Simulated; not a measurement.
# Sn_Si in alpha quartz

Computed with PBE, PAW (plane waves to 420 eV). A supercell of 243 sites (3×3×3 repeats of a cell of 9 atoms) was used; the energies come from a Γ-point sampling of its zone. Site at the start: the Si site. Charged cells carry a point-charge image correction with potential alignment at far atoms. Dielectric constants: PBE linear response of the host. Host gap at this level: 5.68 eV. A cell of this size leaves errors of a few tenths of an eV. PBE underestimates the host's gap, which shifts levels and can delocalise carriers. Spin–orbit coupling is left out, which matters for these heavy elements. Each state is the lowest found from its start.

Formation energies E_f are given with the Fermi level at the valence-band maximum. Chemical conditions: O-rich (Δμ(Si) = -8.33 eV, Δμ(Sn) = -4.88 eV, bounded by SnO2 (Pnnm); only phases computed here count, gases as isolated molecules at 0 K). Reference phases: Si: silicon, Sn: beta tin.

Charges with a result: +1, 0, −1. Others weren't obtained, and one of them could lie lower, also by skipping a charge.

```json
[
 {"charge": "+1*", "moment (μB)": "quenched", "point group": "–", "largest move off a lattice site (Å)": "0.42", "image correction with alignment (eV)": "–", "E_f, O-rich (eV)": "–"},
 {"charge": "0", "moment (μB)": "not spin-polarised", "point group": "C2", "largest move off a lattice site (Å)": "0.42", "image correction with alignment (eV)": "0.00", "E_f, O-rich (eV)": "1.32"},
 {"charge": "−1", "moment (μB)": "1.0", "point group": "C1", "largest move off a lattice site (Å)": "0.79", "image correction with alignment (eV)": "0.22", "E_f, O-rich (eV)": "5.88"}
]
```

* At this level the carrier isn't localised at the defect: at charge +1 holes occupy the valence band. Such a state is shallow or no state of the defect, and this cell gives it no level.

Point groups are those of the whole cell at tolerances of 0.03 and 0.1 Å ("near" where only the looser one holds); none is given for unsettled states.

Starting moments that weren't kept: charge +1 began with 1 μB and ended with 0.0.

Transition levels above the valence-band maximum: ε(0/−1) = 4.56 eV. On the lower envelope of the bound states, inside the gap: (0/−1) at 4.56 eV.

Flagged in the runs: a host whose relaxation on this sampling wasn't shown to rest, a strain field that reaches the edge of the cell, zone-centre sampling.

All states together cost very roughly 2.4 core-hours.
